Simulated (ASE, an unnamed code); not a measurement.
MgF2 (rutile type), cell Mg32F64, begun in the crystal structure [in the CHGNet run: it stayed crystalline; mean temperature 784 K (target 770 K); density 2.93 g/cm³, volume +9 % from the start crystal's; mean pressure 0.4 GPa against a target of 0], 770 K. 6 frames were taken from MD with the machine-learned potential CHGNet 0.3.0 in ASE and computed both with PBE (unnamed code) and with the machine-learned potential CHGNet 0.3.0.

plane-wave cutoff: 420 eV
k-points: Γ only
Fermi-Dirac width: 0.066 eV
spin: not polarised; no spin-orbit coupling

The cell was prepared with CHGNet: settle: 800 steps of 1.5 fs, 770 K, Langevin with a Berendsen-type barostat every 10 steps; hold: 300 steps, 770 K, NVT (Langevin) at the mean cell. A crystal that survives a few picoseconds in a small periodic cell needn't be the stable phase at this temperature. On the run's last frame a denser k-mesh moved the forces by 0.001 eV/Å rms, the static pressure by -0.01 GPa and the free energy by -0.5 meV/atom, which shows convergence with k-points only, not with the plane-wave cutoff.

Question: Is the potential accurate for this state? Give its errors.

Answer: 
The rms force component in DFT is 0.75 eV/Å. The rms force difference, CHGNet less DFT is 0.074 eV/Å. The relative force difference is 10 %, the slope of CHGNet against DFT forces is 0.93 and the rms difference of relative energies is 0.4 meV/atom. The spread of DFT energies over the frames is 6.9 meV/atom and the static pressure, CHGNet less DFT is -0.11 GPa. The force difference by element is F 0.062, Mg 0.094 eV/Å.
Forces are off by 10 % of their rms size. The potential was trained on another code's PBE and PBE+U relaxation paths of database crystals (MPtrj), so part of the difference may be that of settings. The k-mesh hardly matters: a denser one moves the DFT forces of one frame by only 0.001 eV/Å rms and its pressure by -0.01 GPa.
